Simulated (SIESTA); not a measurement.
Input and output of a self-consistent single point for LiMg₆Zn (Amm2, 8 atoms in the cell) (SIESTA).

Level of theory: GGA PBEsol, numerical atomic orbitals TZP, PseudoDojo PBEsol standard norm-conserving potentials (rewritten from UPF to PSML) (SIESTA).

The change in words: lattice scaled by 1.015; MeshCutoff: 300 Ry → 180 Ry. Reference geometry:
```xyz
8
Lattice="5.0397 0.0000 0.0000 0.0000 3.1409 5.3751 0.0000 -3.1409 5.3751" Properties=species:S:1:pos:R:3 pbc="T T T"
Li     2.5198     0.0000     3.5792
Mg     2.5198    -1.5794     6.2768
Mg     2.5198     1.5794     6.2768
Mg     0.0000    -1.5794     4.4476
Mg     0.0000     1.5794     4.4476
Mg     0.0000     0.0000     7.1976
Mg     0.0000     0.0000     1.8130
Zn     2.5198     0.0000     8.9625
```

Reference input (self-consistent single point, DFT, GGA PBEsol, numerical atomic orbitals TZP, PseudoDojo PBEsol standard norm-conserving potentials (rewritten from UPF to PSML)): XC.functional = GGA; XC.authors = PBEsol; potentials = PseudoDojo PBEsol standard; PAO.BasisSize = TZP; PAO.EnergyShift = 0.01 Ry; MeshCutoff = 300 Ry; kgrid.MonkhorstPack = 5 5 5; OccupationFunction = FD; ElectronicTemperature = 100 meV; PAO.Polarization.NonPerturbative = true; MaxSCFIterations = 150; SCF.Mixer.Method = Broyden. This run's input differs from it in these lines:

```diff
@@ -13,5 +13,5 @@
 %block LatticeVectors
-     5.039700000    0.000000000    0.000000000
-     0.000000000    3.140920000    5.375135000
-     0.000000000   -3.140920000    5.375135000
+     5.115295000    0.000000000    0.000000000
+     0.000000000    3.188034000    5.455762000
+     0.000000000   -3.188034000    5.455762000
 %endblock LatticeVectors
@@ -19,10 +19,10 @@
 %block AtomicCoordinatesAndAtomicSpecies
-     4.761826375   -0.000000000    6.763698096  1
-     4.761826375   -2.984714758   11.861357624  2
-     4.761826375    2.984714758   11.861357624  2
-     0.000000000   -2.984596049    8.404749133  2
-     0.000000000    2.984596049    8.404749133  2
-     0.000000000    0.000000000   13.601546183  2
-     0.000000000   -0.000000000    3.426135892  2
-     4.761826375   -0.000000000   16.936670579  3
+     4.833253298    0.000000000    6.865153536  1
+     4.833253298   -3.029485670   12.039277933  2
+     4.833253298    3.029485670   12.039277933  2
+     0.000000000   -3.029365180    8.530820331  2
+     0.000000000    3.029365180    8.530820331  2
+     0.000000000   -0.000000000   13.805569313  2
+     0.000000000   -0.000000000    3.477527914  2
+     4.833253298   -0.000000000   17.190720559  3
 %endblock AtomicCoordinatesAndAtomicSpecies
@@ -34,3 +34,3 @@
 PAO.Polarization.NonPerturbative true
-MeshCutoff                   300 Ry
+MeshCutoff                   180 Ry
 %block kgrid.MonkhorstPack
```

The program printed (abridged):

```
        iscf     Eharris(eV)        E_KS(eV)     FreeEng(eV)     dDmax    Ef(eV) dHmax(eV)
   scf:    1   -14488.430778   -15205.043848   -15205.294341  5.943001 -1.379676138.666855
   scf:    2   -15345.212464   -15516.752839   -15516.854373  3.060673 -3.134972 52.805717
   scf:    3   -15564.603149   -15543.250231   -15543.304145  1.263095 -3.136537 30.713134
   scf:    4   -15560.042042   -15553.502205   -15553.565728  0.783421 -3.050972 10.249861
   scf:    5   -15555.278829   -15554.611823   -15554.678647  0.284398 -3.037756  1.543060
   [... 4 lines left out ...]
   scf:   10   -15554.656316   -15554.656324   -15554.724908  0.002470 -3.055960  0.005900
   scf:   11   -15554.656320   -15554.656322   -15554.724911  0.000428 -3.056400  0.003934
   scf:   12   -15554.656325   -15554.656324   -15554.724911  0.000110 -3.056577  0.001729
   scf:   13   -15554.656325   -15554.656324   -15554.724911  0.000047 -3.056651  0.000953
SCF Convergence by DM+H criterion
max |DM_out - DM_in|         :     0.0000468081
max |H_out - H_in|      (eV) :     0.0009530128
SCF cycle converged after 13 iterations

Using DM_out to compute the final energy and forces

siesta: E_KS(eV) =           -15554.6563

siesta: E_KS - E_eggbox =    -15554.6563

siesta: Atomic forces (eV/Ang):
     1   -0.000000    0.000000    0.018313
     2    0.000000    0.096363   -0.039206
     3    0.000000   -0.096363   -0.039206
     4   -0.000000   -0.110896    0.139910
     5   -0.000000    0.110896    0.139910
     6    0.000000   -0.000000   -0.083391
     7    0.000000    0.000000   -0.244015
     8   -0.000000    0.000000    0.036538
   Tot   -0.000000   -0.000000   -0.071147
   Max    0.244015
   Res    0.079989    sqrt( Sum f_i^2 / 3N )
   Max    0.244015    constrained

   [... lines left out ...]
siesta: FreeEng =    -15554.724911
siesta: Cell volume =        177.942235 Ang**3
siesta:         -24.03800460        -25.65581349  kBar
   [... lines left out ...]

              0.025

mulliken: Qtot =       83.000

Mulliken Atomic Populations:
Atom #   charge [q] valence [e]  Species
     1    -0.599907    3.599907  Li
     2     0.073166    9.926834  Mg
     3     0.073166    9.926834  Mg
     4     0.016238    9.983762  Mg
     5     0.016238    9.983762  Mg
     6    -0.225712   10.225712  Mg
     7    -0.110258   10.110258  Mg
     8     0.757069   19.242931  Zn
 Total    -0.000000
```

The run converged in 13 iterations. Against the reference run the free energy drops by 11.1 meV/atom, the pressure goes from -0.96 to -2.40 GPa and the largest force goes from 0.159 to 0.244 eV/Å. The energy drop is an artefact of the coarser mesh, not an effect of the expansion: the pressure is negative at both volumes, so stretching the cell should raise the energy. Energies at different volumes should be compared at one well-converged MeshCutoff.

The starting cell comes from a database of computed structures (which also holds hypothetical and non-ambient phases and stackings), without a prior relaxation at this level. For this run, on top of that: lattice scaled by 1.015. Values carry the incompleteness of an atom-centred basis. The Mulliken charges depend strongly on that basis and shouldn't be read as real charge transfer from Zn to Li.
